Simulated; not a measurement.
SiC (wurtzite, 2H), prismatic {11-20} plane, cut in the gap of 1.55 Å between CCSiSi and CCSiSi layers, slip along <1-100>. One fault in a tilted cell, atoms relaxed along the normal alone, height held. The relaxation kept the symmetry of its start, so a lower minimum of less symmetry isn't excluded. Γ-centred 5×5×2 mesh, Fermi-Dirac smearing of 0.05 eV. On the geometry relaxed with PBE (plane waves, PAW), PBE's highest fault energy of the shifts 1/6, 1/3, 1/2 and 2/3 is 5.75 J/m². Scalar-relativistic, no spin-orbit coupling.

Q: What does r2SCAN give on the same geometry, and which way does PBE differ? What does the single point cost against one with a GGA (PBEsol)?

A: 6.11 J/m²: PBE lies below it by 6 %. The others differ from it by -8 % (LDA), -7 % (PBEsol). A single point costs roughly 2 times PBEsol's, part of it from the higher cutoff (500 eV against 420 eV). r2SCAN is a yardstick, not the exact value, and runs at PBE's lattice, where the bulk stands at -7.5 GPa in LDA, -3.4 GPa in PBEsol, -3.5 GPa in r2SCAN.
